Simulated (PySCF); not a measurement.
PySCF 2.14.0, HF/def2-svp, df: Zr(Cl)(I)3 ([Cl][Zr]([I])([I])[I]), 5 atoms. The geometry is a generated start, not checked to be a minimum at this level.

* **task**: energy
* **method**: hf
* **basis**: def2-svp
* **two-electron scheme**: density fitting
* **mol.max_memory**: 16000 MB
* **mf.max_cycle**: 100
* **mf.init_guess**: minao (default)
* **mf.DIIS**: CDIIS (default)
* **mf.diis_space**: 8 (default)
* **effective core potentials**: those of the basis set, past Kr
* **basis functions**: 127

It runs on a single node (Arm Neoverse V2, 96 cores on 1 socket, no SMT, 1 L3 cache group; 94 cores' worth of CPU time may be used).

Times are wall-clock medians of two to five runs, from launch to exit, with nothing else on the machine. Processes are pinned to neighbouring cores unless said otherwise. The times hold for this build (PyPI wheel: OpenMP (GNU), a bundled serial OpenBLAS 0.3.3 under its C layer, NumPy's threaded OpenBLAS held to generic ARMv8 kernels, libcint, Libxc). Scratch files lie in a memory file system.

First run (16 threads, 1 BLAS thread, newton = off (default), mf.conv_tol = 1e-09 (default), mf.level_shift = 0 (default)):

```
    CPU time for cholesky_eri      0.66 sec, wall time      0.31 sec
    CPU time for df vj and vk      1.10 sec, wall time      0.35 sec
init E= -1292.28511062777
    CPU time for initialize scf      5.57 sec, wall time      0.66 sec
    CPU time for df vj and vk      0.37 sec, wall time      0.03 sec
cycle= 1 E= -1392.269608026  delta_E= -100  |g|= 4.16  |ddm|= 13.6
    CPU time for cycle= 1      0.38 sec, wall time      0.03 sec
    CPU time for df vj and vk      0.37 sec, wall time      0.03 sec
cycle= 2 E= -1392.41843645185  delta_E= -0.149  |g|= 3.25  |ddm|= 11.4
    CPU time for cycle= 2      0.39 sec, wall time      0.03 sec
    CPU time for df vj and vk      0.37 sec, wall time      0.03 sec
cycle= 3 E= -1395.84590674126  delta_E= -3.43  |g|= 0.805  |ddm|= 7.96
    CPU time for cycle= 3      0.39 sec, wall time      0.03 sec
    CPU time for df vj and vk      0.37 sec, wall time      0.03 sec
cycle= 4 E= -1396.11106336332  delta_E= -0.265  |g|= 0.214  |ddm|= 1.38
    CPU time for cycle= 4      0.39 sec, wall time      0.03 sec
    CPU time for df vj and vk      0.37 sec, wall time      0.03 sec
cycle= 5 E= -1396.12856119517  delta_E= -0.0175  |g|= 0.0742  |ddm|= 0.337
    CPU time for cycle= 5      0.39 sec, wall time      0.03 sec
    CPU time for df vj and vk      0.37 sec, wall time      0.03 sec
...
    CPU time for cycle= 8      0.39 sec, wall time      0.03 sec
    CPU time for df vj and vk      0.37 sec, wall time      0.03 sec
cycle= 9 E= -1396.13196021574  delta_E= -2.62e-05  |g|= 0.00111  |ddm|= 0.0166
    CPU time for cycle= 9      0.39 sec, wall time      0.03 sec
    CPU time for df vj and vk      0.37 sec, wall time      0.03 sec
cycle= 10 E= -1396.13196162924  delta_E= -1.41e-06  |g|= 0.00032  |ddm|= 0.00398
    CPU time for cycle= 10      0.39 sec, wall time      0.03 sec
    CPU time for df vj and vk      0.37 sec, wall time      0.03 sec
cycle= 11 E= -1396.13196172089  delta_E= -9.16e-08  |g|= 7.26e-05  |ddm|= 0.000962
    CPU time for cycle= 11      0.39 sec, wall time      0.03 sec
    CPU time for df vj and vk      0.36 sec, wall time      0.03 sec
cycle= 12 E= -1396.13196172641  delta_E= -5.52e-09  |g|= 1.96e-05  |ddm|= 0.000241
    CPU time for cycle= 12      0.38 sec, wall time      0.03 sec
    CPU time for df vj and vk      0.37 sec, wall time      0.03 sec
cycle= 13 E= -1396.13196172687  delta_E= -4.69e-10  |g|= 7.16e-06  |ddm|= 6.37e-05
    CPU time for cycle= 13      0.38 sec, wall time      0.03 sec
    CPU time for df vj and vk      0.37 sec, wall time      0.03 sec
    CPU time for scf_cycle     10.96 sec, wall time      1.11 sec
    CPU time for SCF     10.96 sec, wall time      1.11 sec
converged SCF energy = -1396.13196172692
SCF converged: True
wall of the SCF part: 1.113 s
```

Second run:

```
    CPU time for cholesky_eri      0.66 sec, wall time      0.31 sec
    CPU time for df vj and vk      1.09 sec, wall time      0.35 sec
    CPU time for df vj and vk      0.37 sec, wall time      0.03 sec
    CPU time for initializing second order scf      6.00 sec, wall time      0.69 sec
    CPU time for df vj and vk      0.89 sec, wall time      0.06 sec
    CPU time for df vj and vk      0.88 sec, wall time      0.06 sec
    CPU time for df vj and vk      0.89 sec, wall time      0.06 sec
    CPU time for df vj and vk      0.88 sec, wall time      0.06 sec
    CPU time for df vj and vk      0.88 sec, wall time      0.06 sec
    CPU time for df vj and vk      0.37 sec, wall time      0.03 sec
    CPU time for df vj and vk      0.89 sec, wall time      0.06 sec
    CPU time for df vj and vk      0.89 sec, wall time      0.06 sec
    CPU time for df vj and vk      0.89 sec, wall time      0.06 sec
    CPU time for df vj and vk      0.89 sec, wall time      0.06 sec
    CPU time for df vj and vk      0.89 sec, wall time      0.06 sec
    CPU time for df vj and vk      0.37 sec, wall time      0.03 sec
    CPU time for df vj and vk      0.89 sec, wall time      0.06 sec
    CPU time for df vj and vk      0.89 sec, wall time      0.06 sec
    CPU time for aug_hess in 12 inner iters     11.47 sec, wall time      0.82 sec
    CPU time for df vj and vk      0.37 sec, wall time      0.03 sec
...
    CPU time for df vj and vk      0.88 sec, wall time      0.06 sec
    CPU time for df vj and vk      0.88 sec, wall time      0.06 sec
    CPU time for df vj and vk      0.37 sec, wall time      0.03 sec
    CPU time for df vj and vk      0.88 sec, wall time      0.06 sec
    CPU time for df vj and vk      0.88 sec, wall time      0.06 sec
    CPU time for df vj and vk      0.88 sec, wall time      0.06 sec
    CPU time for df vj and vk      0.37 sec, wall time      0.03 sec
    CPU time for df vj and vk      0.88 sec, wall time      0.06 sec
    CPU time for aug_hess in 11 inner iters     11.33 sec, wall time      0.81 sec
    CPU time for df vj and vk      0.37 sec, wall time      0.03 sec
macro= 2  E= -1396.13196172692  delta_E= -0.00262371  |g|= 1.74908e-05  4 KF 15 JK
    CPU time for cycle= 3     11.33 sec, wall time      0.81 sec
    CPU time for df vj and vk      0.88 sec, wall time      0.06 sec
    CPU time for aug_hess in 1 inner iters      1.27 sec, wall time      0.09 sec
    CPU time for df vj and vk      0.37 sec, wall time      0.03 sec
macro= 3  E= -1396.13196172692  delta_E= 5.45697e-12  |g|= 8.28491e-06  1 KF 2 JK
    CPU time for cycle= 4      1.27 sec, wall time      0.09 sec
macro X = 4  E=-1396.13196172692  |g|= 8.28491e-06  total 12 KF 46 JK
    CPU time for Second order SCF     36.92 sec, wall time      2.91 sec
converged SCF energy = -1396.13196172692
SCF converged: True
wall of the SCF part: 2.914 s
```

Question: Both blocks come from the same system on the same machine. Which change was made from the first run to the second?
A. newton = Hessian by the SCF's own integrals
B. mf.conv_tol = 1e-11 Hartree
C. mf.conv_tol = 1e-05 Hartree
D. mf.level_shift = 0.5 Hartree

Answer: A, newton = Hessian by the SCF's own integrals. The largest move is in J and K builds (with the fitting integrals): 0.77 s to 2.5 s. The count of J and K builds goes from 15 to 46, and most of the 46 are for products with the orbital Hessian, not for new Fock matrices. The other changes gave 1.6 s (mf.conv_tol = 1e-11 Hartree), 1.4 s (mf.conv_tol = 1e-05 Hartree), 1.7 s (mf.level_shift = 0.5 Hartree), against 3.3 s here and 1.5 s at first.
